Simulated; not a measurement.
## Step by step: energy of one form of BiP over another

This concerns the energy of one form of BiP over another. The value is E(A) − E(B), in meV per atom.

A: BiP (rock salt, Fm-3m), 2 atoms in the cell; this is a structure built by hand that this text hasn't matched to a measured one.
```
CELL_PARAMETERS angstrom
      0.00000     2.88553     2.88553
      2.88553     0.00000     2.88553
      2.88553     2.88553     0.00000
ATOMIC_POSITIONS crystal
  Bi 0.00000 0.00000 0.00000
  P  0.50000 0.50000 0.50000
```

B: BiP (Cmc2₁), 4 atoms in the cell; this is a structure built by hand that this text hasn't matched to a measured one.
```yaml
crystal:
  lattice:
    - [4.02538, 0.00000, 0.00000]
    - [0.00000, 0.00000, -4.35345]
    - [-2.01269, 5.71280, 0.00000]
  atoms:
    - { symbol: Bi, position: [0.86721, 0.03968, 0.73442] }
    - { symbol: P, position: [0.63513, 0.96032, 0.27025] }
    - { symbol: Bi, position: [0.13279, 0.53968, 0.26558] }
    - { symbol: P, position: [0.36487, 0.46032, 0.72975] }
```

Setting: static, neutral cells (PAW) whose structures rest at the PBE+D3(BJ) level. In rock salt symmetry alone cancels the forces on the atoms, so A may be a saddle point that would distort to a lower energy, not a stable form. The program runs with its default PAW set. Other levels take these structures. The lattices are those relaxed with PBE+D3(BJ), so at other levels the solids can be strained, which adds to the spread. The runs are scalar-relativistic, without spin-orbit coupling.

Total energies of the cells in eV, at zero smearing width. They compare only within one column; the weights balance every element.

```
cell                atoms  weight    PBE+D3(BJ)           LDA
------------------  -----  ------  ------------  ------------
A: BiP (rock salt)      2      +2  -13152.92222  -12811.64563
B: BiP (Cmc2₁)          4      −1  -26305.65744  -25623.08954
```

PBE+D3(BJ): 2 × (-13152.92222) − (-26305.65744) = -0.187 eV; dividing by 4 atoms gives -47 meV/atom.

LDA: 2 × (-12811.64563) − (-25623.08954) = -0.202 eV; dividing by 4 atoms gives -50 meV/atom.

What follows from the PBE+D3(BJ) value: Against the thermal energy at 300 K, k_BT = 25.9 meV, the difference of 46.8 meV per atom is 1.8 k_BT. To turn the order at 1000 K, where k_BT = 86.2 meV, the higher one would need 0.54 k_B per atom more entropy.
